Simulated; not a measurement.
Start of a relaxation of Ga(As,Sb) alloy cell Ga8As3Sb5 (zinc blende start), prepared with a machine-learned potential:

```
CELL_PARAMETERS angstrom
     -6.04238     6.04238     6.04238
      6.04238    -6.04238     6.04238
      6.04238     6.04238    -6.04238
ATOMIC_POSITIONS crystal
  Ga 0.01366 0.26188 0.76427
  Ga 0.01427 0.51366 0.51188
  Ga 0.00000 0.76136 0.25000
  Ga 0.26136 0.00000 0.75000
  Ga 0.99939 0.98573 0.99761
  Ga 0.25239 0.23812 0.50178
  Ga 0.24761 0.49939 0.23573
  Ga 0.48573 0.74761 0.74939
  Ga 0.23864 0.73864 0.98864
  Ga 0.48634 0.00061 0.49822
  Ga 0.50061 0.24822 0.23634
  Ga 0.76188 0.51427 0.76366
  Ga 0.50000 0.50000 0.01136
  Ga 0.75178 0.75239 0.48812
  Ga 0.74822 0.98634 0.25061
  Ga 0.73812 0.25178 0.00239
  As 0.25615 0.50615 0.00000
  As 0.25000 0.75615 0.75615
  As 0.24385 0.99385 0.50000
  As 0.49385 0.25000 0.99385
  Sb 0.25000 0.24814 0.24814
  Sb 0.50000 0.50000 0.75852
  Sb 0.49814 0.75000 0.49814
  Sb 0.74814 0.99814 0.00000
  Sb 0.49148 0.99148 0.24148
  Sb 0.75000 0.25186 0.75186
  Sb 0.75186 0.50186 0.50000
  As 0.00615 0.75000 0.00615
  As 0.75000 0.74385 0.24385
  Sb 0.00852 0.00000 0.75000
  Sb 0.00186 0.25000 0.50186
  Sb 0.00000 0.50852 0.25000
```

Level of theory: PBE (plane waves to 420 eV, PAW). Spin–orbit coupling is left out. Its k-point mesh 3×3×3, Fermi–Dirac width 0.01 eV.

Held fixed: nothing of the cell; free forces relaxed under 0.03 eV/Å.

What does it relax into, and how much energy is released?

The energy falls by 0.042 eV, and the end has space group I2_13, which the start had and the run cannot lower.

```
CELL_PARAMETERS angstrom
     -6.04097     6.04097     6.04097
      6.04097    -6.04097     6.04097
      6.04097     6.04097    -6.04097
ATOMIC_POSITIONS crystal
  Ga 0.01352 0.26156 0.76527
  Ga 0.01527 0.51352 0.51156
  Ga 0.00000 0.76056 0.25000
  Ga 0.26056 0.00000 0.75000
  Ga 0.99825 0.98473 0.99629
  Ga 0.25371 0.23844 0.50197
  Ga 0.24629 0.49825 0.23473
  Ga 0.48473 0.74629 0.74825
  Ga 0.23944 0.73944 0.98944
  Ga 0.48648 0.00175 0.49803
  Ga 0.50175 0.24803 0.23648
  Ga 0.76156 0.51527 0.76352
  Ga 0.50000 0.50000 0.01056
  Ga 0.75197 0.75371 0.48844
  Ga 0.74803 0.98648 0.25175
  Ga 0.73844 0.25197 0.00371
  As 0.25408 0.50408 0.00000
  As 0.25000 0.75408 0.75408
  As 0.24592 0.99592 0.50000
  As 0.49592 0.25000 0.99592
  Sb 0.25000 0.24608 0.24608
  Sb 0.50000 0.50000 0.75579
  Sb 0.49608 0.75000 0.49608
  Sb 0.74608 0.99608 0.00000
  Sb 0.49421 0.99421 0.24421
  Sb 0.75000 0.25392 0.75392
  Sb 0.75392 0.50392 0.50000
  As 0.00408 0.75000 0.00408
  As 0.75000 0.74592 0.24592
  Sb 0.00579 0.00000 0.75000
  Sb 0.00392 0.25000 0.50392
  Sb 0.00000 0.50579 0.25000
```
